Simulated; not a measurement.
For LaBr₃ (P6₃/m, No. 176), PBE (PAW) gives:

- lattice constant a: 8.145 Å
- lattice parameter c: 4.501 Å

Task: What does HSE06 (PAW) give for the same quantities?

Result: 
- lattice constant a: 8.071 Å (falls by 0.9 %)
- lattice parameter c: 4.505 Å (goes up by 0.1 %)

Changes are worked out from the printed values.

Unless a cell is named, each level is at its own relaxed cell (PBE 32.32, HSE06 31.77 Å³/atom).

The program's density-functional and Hartree–Fock values are scalar-relativistic unless marked +SOC, with PAW data made under PBE.
